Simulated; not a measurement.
# MgSe under a change: biaxial strain +0.50 %, plane normal [001], relaxed out of plane

The parent structure is MgSe in the rock salt structure (space group Fm-3m, No. 225; a = 5.4496 Å). Axes: x, y, z lie along the cube axes.

It is then changed as follows: tensile biaxial strain of 0.50 % in the plane normal to [001], as in epitaxy on a mismatched substrate; the out-of-plane cell vector and the atoms relax.

Computed with Kohn–Sham DFT with the PBEsol functional, run with PAW and 420 eV plane waves, no spin-orbit coupling. k-mesh 10×10×10 (Γ-centred); smearing 0.05 eV (Fermi–Dirac).

The volume per atom rises by 0.15 Å³ to 20.38 Å³ and the shortest interatomic distance falls by 0.007 Å to 2.718 Å. The energy goes up by 0.4 meV/atom and the pressure (mean of the normal stresses, compression positive) goes from zero to -0.46 GPa. The band gap decreases by 0.05 eV, from 1.78 eV to 1.73 eV and the gap character comes out as indirect, Γ → M. The smallest direct gap shrinks by 0.06 eV, from 2.50 eV to 2.44 eV and the electron mass goes from 0.49 mₑ along k, 0.23 mₑ across (at X) to 0.48 mₑ along k, 0.24 mₑ across (at X). The valence-band top at Γ (three highest levels, from the VBM) changes from 0.00, 0.00, 0.00 eV to 0.00, 0.00, -0.04 eV and the valley order (the lowest conduction-band minima on the path, energy above the VBM, named in the base's zone) becomes X along [001] 1.73 eV; X along [100] 1.76 eV; Γ 2.44 eV (base: X along ⟨100⟩ 1.78 eV; Γ 2.50 eV). The out-of-plane strain comes out as -0.26 % and the mean in-plane stress (compression positive) comes out as -0.7 GPa.

Final structure (turned so that z lies along the plane normal):

```
CELL_PARAMETERS angstrom
      3.87269     0.00000     0.00000
      0.00000     3.87269     0.00000
      1.93635    -1.93635     2.71768
ATOMIC_POSITIONS crystal
  Mg 0.00000 0.00000 0.00000
  Se 0.50000 0.50000 0.00000
```

Cost of the whole job for the changed cell (relaxation, final SCF and bands): roughly 15 core-seconds.

Effective masses come from finite differences of ±0.01 Å⁻¹. Along k means along the line from Γ to the band edge. No phonon test of stability was made. Labels are those of the standard path for the cell's own space group.
